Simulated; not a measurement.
We consider α-phase Li3N, described by r²SCAN+rVV10 (plane waves, PAW).

Input:

Input:
```yaml
crystal:
  lattice:
    - [1.8141323441, -3.1421693916, 0.0]
    - [1.8141323441, 3.1421693916, 0.0]
    - [0.0, 0.0, 3.8742768614]
  atoms:
    - { symbol: Li, position: [0.3333333333, 0.6666666667, 0.0] }
    - { symbol: Li, position: [0.6666666667, 0.3333333333, 0.0] }
    - { symbol: Li, position: [0.0, 0.0, 0.5] }
    - { symbol: N, position: [0.0, 0.0, 0.0] }
basis:
  ecutwfc: 560
  ecutrho_ratio: 4
  xc_grid: 3
kpoints:
  mp_grid: { grid: [12, 12, 10] }
hamiltonian:
  xc: r2scan
  dispersion: rvv10
  pseudopotentials: { kind: paw }
scf:
  occupations: { method: fermi_dirac, width: 0.01 }
output:
  forces: true
  stress: true
  eigenvalues: true
relax:
  f_tol: 0.004
  escape_saddle: false
  max_steps: 80
  cell: { stress_tol: 0.02, fix: [volume] }
```

Excerpt of the program's output:

```
Relaxation: its limit of steps is 80 (relax.max_steps)
Crystal: 4 atoms, lattice volume = 44.169 Å³
Basis set: ecut = 560 eV, 1317 PW (Γ), exchange–correlation on 90×90×90 points (27 copies of the dense FFT grid, shifted against one another)
Bands: 11, of which v1, the nominal top of the filled ones, is band 7 counted from 1 (6 counted from 0)
Symmetry: 24 space group operations
Space group: P6/mmm (ITA 191), of the structure as read, at distance tolerance 3.5e-5 Å
k-points: 114 of 1440
Functional: x = r2scan, c = r2scan + rvv10(b = 11.95, C = 0.0093); τ floored in thin density (d = 2e-4 eV/Å³)
SCF iter   1: F=—  HF=-1001.398533 eV  |F-HF|=—  |Δ(HF+E_count)|=         —  Δρ=5.20e-3  dr2=1.47e-2  dr2_τ=6.67e-2
SCF iter   2: F=—  HF=-1001.479597 eV  |F-HF|=—  |Δ(HF+E_count)|=   8.11e-2  Δρ=4.55e-3  dr2=4.61e-3  dr2_τ=7.38e-4
  ...
SCF 1 converged in 7 iterations: F = -1001.479455 eV  dr2 = 8.42e-9
Crystal: 4 atoms, lattice volume = 44.169 Å³
Initial density: handed on by an earlier stage of this run
SCF 2 converged in 4 iterations: F = -1001.479457 eV  dr2 = 2.27e-11
Crystal: 4 atoms, lattice volume = 44.169 Å³
SCF 3 converged in 3 iterations: F = -1001.479457 eV  dr2 = 3.51e-11
Crystal: 4 atoms, lattice volume = 44.169 Å³
SCF iter   3: F=—  HF=-1001.479457 eV  |F-HF|=—  |Δ(HF+E_count)|=  1.47e-10  Δρ=2.12e-7  dr2=1.46e-11  dr2_τ=3.53e-12
SCF iter   4: F=-1001.479457 eV  HF=-1001.479457 eV  |F-HF|=2.27e-13  |Δ(HF+E_count)|=  1.85e-11  Δρ=1.87e-8  dr2=8.42e-14  dr2_τ=1.74e-14
SCF 4 converged in 4 iterations: F = -1001.479457 eV  dr2 = 8.42e-14
SCF converged after 4 iterations
Free energy (F): -1001.479457 eV
Internal energy: -1001.479457 eV  (E = F + TS)
E sigma→0 (E₀):  -1001.479457 eV
Fermi energy:    2.934422 eV
--- Forces (eV/Å), atoms counted from 1 ---
  atom   1  Li    -0.00000000    -0.00000000    -0.00000000
  atom   2  Li    -0.00000000     0.00000000     0.00000000
  atom   3  Li     0.00000000    -0.00000000     0.00000000
  atom   4  N     -0.00000000    -0.00000000     0.00000000
--- Stress (GPa, compression-positive) ---
       -1.081047       0.000000       0.000000
       -0.000000      -1.081047      -0.000000
        0.000000       0.000000      -1.080857
  P = ⅓ Tr σ = -1.0810 GPa (-10.810 kbar)
```

The cell is one volume of an energy–volume scan, off the minimum.

The PAW data were made under PBE.

The program is a quantum-chemistry and plane-wave code.
